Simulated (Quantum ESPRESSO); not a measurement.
Output of a Quantum ESPRESSO run (abridged):

```
     Message from routine setup:
     using ibrav=0 with symmetry is DISCOURAGED, use correct ibrav instead
     G-vector sticks info
     --------------------
     sticks:   dense  smooth     PW     G-vecs:    dense   smooth      PW
     Sum        2789    1389    429                63647    22501    3765

     bravais-lattice index     =            0
     lattice parameter (alat)  =      10.9058  a.u.
     unit-cell volume          =     658.8078 (a.u.)^3
     number of atoms/cell      =            4
     number of atomic types    =            2
     number of electrons       =        58.00
     number of Kohn-Sham states=           35
     kinetic-energy cutoff     =      40.0000  Ry
     charge density cutoff     =     320.0000  Ry
     scf convergence threshold =      1.0E-11
     mixing beta               =       0.7000
     number of iterations used =            8  plain     mixing
     Exchange-correlation=  SLA  PZ   NOGX NOGC
                           (   1   1   0   0   0   0   0)

     crystal axes: (cart. coord. in units of alat)
               a(1) = (  -0.390205   0.390205   0.833954 )
               a(2) = (   0.390205  -0.390205   0.833954 )
               a(3) = (   0.390205   0.390205  -0.833954 )

     reciprocal axes: (cart. coord. in units 2 pi/alat)
               b(1) = (  0.000000  1.281377  0.599553 )
               b(2) = (  1.281377  0.000000  0.599553 )
               b(3) = (  1.281377  1.281377  0.000000 )

     ./in_lda_v1.4.uspp.F.UPF
     Pseudo is Ultrasoft + core correction, Zval = 13.0
     Using radial grid of  889 points,  6 beta functions with:
     Q(r) pseudized with  6 coefficients,  rinner =    1.400   1.400   1.400
                                                       1.400   1.400

     ./ag_lda_v1.4.uspp.F.UPF
     Pseudo is Ultrasoft + core correction, Zval = 19.0
     Using radial grid of  887 points,  6 beta functions with:
     Q(r) pseudized with  6 coefficients,  rinner =    1.300   1.300   1.300
                                                       1.300   1.300

     atomic species   valence    mass     pseudopotential
     In               13.00   114.81800     In( 1.00)
     Ag               19.00   107.86820     Ag( 1.00)

     16 Sym. Ops., with inversion, found

   Cartesian axes

     site n.     atom                  positions (alat units)
         1        In     tau(   1) = (   0.0000000   0.3902053   0.4169771  )
         2        In     tau(   2) = (   0.3902053   0.0000000   0.4169771  )
         3        In     tau(   3) = (   0.0000000   0.0000000   0.8339542  )
         4        Ag     tau(   4) = (   0.0000000   0.0000000   0.0000000  )

     number of k points=    40  Marzari-Vanderbilt smearing, width (Ry)=  0.0100
                       cart. coord. in units 2pi/alat
        k(    1) = (   0.0000000   0.0000000   0.0000000), wk =   0.0058309
        k(    2) = (   0.1830538   0.1830538   0.0000000), wk =   0.0233236
        k(    3) = (   0.3661076   0.3661076   0.0000000), wk =   0.0233236
   [... 37 lines left out ...]

     Dense  grid:    63647 G-vectors     FFT dimensions: (  64,  64,  64)

     Smooth grid:    22501 G-vectors     FFT dimensions: (  45,  45,  45)

     Initial potential from superposition of free atoms

     starting charge      53.0000, renormalised to      58.0000

     Self-consistent Calculation

     iteration #  1     ecut=    40.00 Ry     beta= 0.70
     Davidson diagonalization with overlap
     ethr =  1.00E-02,  avg # of iterations =  4.6

     total energy              =    -658.23067998 Ry
     estimated scf accuracy    <      54.91395075 Ry

     iteration #  2     ecut=    40.00 Ry     beta= 0.70
     Davidson diagonalization with overlap
     ethr =  1.00E-02,  avg # of iterations =  5.3

     total energy              =    -688.61818180 Ry
     estimated scf accuracy    <      89.75362671 Ry

     iteration #  3     ecut=    40.00 Ry     beta= 0.70
     Davidson diagonalization with overlap
     ethr =  1.00E-02,  avg # of iterations =  4.3

     total energy              =    -694.93352601 Ry
     estimated scf accuracy    <       7.66311150 Ry

   [... 11 blocks of this kind left out ...]

     iteration # 15     ecut=    40.00 Ry     beta= 0.70
     Davidson diagonalization with overlap
     ethr =  3.53E-13,  avg # of iterations =  4.0

     total energy              =    -695.00798831 Ry
     estimated scf accuracy    <          8.2E-11 Ry

     iteration # 16     ecut=    40.00 Ry     beta= 0.70
     Davidson diagonalization with overlap
     ethr =  1.41E-13,  avg # of iterations =  2.0

     End of self-consistent calculation

          k = 0.0000 0.0000 0.0000 (  2811 PWs)   bands (ev):

   -81.0082 -44.5594 -44.5594 -44.5525  -3.8921  -3.7362  -3.7301  -3.6347
    -3.6347  -3.6100  -3.6100  -3.5461  -3.5033  -3.4842  -3.3956  -3.3480
    -3.3410  -3.3410  -3.1945   1.5401   6.0184   6.2289   6.3057   6.3057
     6.4947   8.7107   9.2651   9.8786  11.3693  11.3693  12.0278  12.0278
    12.5899  13.6033  13.8863

          k = 0.1831 0.1831 0.0000 (  2812 PWs)   bands (ev):

   -81.0082 -44.5593 -44.5593 -44.5526  -3.8432  -3.7066  -3.7029  -3.6325
    -3.6312  -3.6196  -3.6033  -3.5102  -3.4950  -3.4726  -3.4253  -3.3785
    -3.3747  -3.3557  -3.2478   1.8629   6.1031   6.1489   6.2259   6.2516
     6.3821   8.8532   9.0315   9.2073  10.1766  10.7726  10.9240  13.2836
    14.0861  14.9471  15.4330

   [... 38 blocks of this kind left out ...]

     the Fermi energy is    10.7594 ev

!    total energy              =    -695.00798831 Ry
     estimated scf accuracy    <          2.6E-13 Ry
     smearing contrib. (-TS)   =       0.00015681 Ry
     internal energy E=F+TS    =    -695.00814513 Ry

     The total energy is F=E-TS. E is the sum of the following terms:
     one-electron contribution =    -287.39178071 Ry
     hartree contribution      =     182.60387405 Ry
     xc contribution           =    -140.06692257 Ry
     ewald contribution        =    -450.15331589 Ry

     convergence has been achieved in  16 iterations

     Forces acting on atoms (cartesian axes, Ry/au):

     atom    1 type  1   force =    -0.00000000   -0.00000000   -0.00000000
   [... zero for the other atoms too ...]

     Total force =     0.000000     Total SCF correction =     0.000000

          total   stress  (Ry/bohr**3)                   (kbar)     P=      -61.24
  -0.00037896  -0.00000000  -0.00000000          -55.75       -0.00       -0.00
  -0.00000000  -0.00037896  -0.00000000           -0.00      -55.75       -0.00
  -0.00000000  -0.00000000  -0.00049106           -0.00       -0.00      -72.24

   JOB DONE.
```

What input produced this log?

Other spellings and defaults could give the same log, and not every line can be read from it. The input that was run (DFT, LDA (PZ), plane waves, GBRV 1.5 ultrasoft (LDA) pseudopotentials):

```fortran
&control
 calculation = 'scf'
 prefix = 'in3ag'
 outdir = './tmp'
 pseudo_dir = './'
 tprnfor = .true.
 tstress = .true.
/
&system
 ibrav = 0
 nat = 4
 ntyp = 2
 ecutwfc = 40
 ecutrho = 320
 occupations = 'smearing'
 smearing = 'cold'
 degauss = 0.0099958
/
&electrons
 conv_thr = 1.0e-11
/
ATOMIC_SPECIES
In   114.8180  in_lda_v1.4.uspp.F.UPF
Ag   107.8682  ag_lda_v1.4.uspp.F.UPF
ATOMIC_POSITIONS crystal
In    0.750000000    0.250000000    0.500000000
In    0.250000000    0.750000000    0.500000000
In    0.500000000    0.500000000    0.000000000
Ag    0.000000000    0.000000000    0.000000000
K_POINTS automatic
7 7 7  0 0 0
CELL_PARAMETERS angstrom
  -2.251910000     2.251910000     4.812825000
   2.251910000    -2.251910000     4.812825000
   2.251910000     2.251910000    -4.812825000
```

The starting cell comes from a database of computed structures (which also holds hypothetical and non-ambient phases and stackings), without a prior relaxation at this level. With a pressure of about -6 GPa the cell is away from its equilibrium volume at this level.
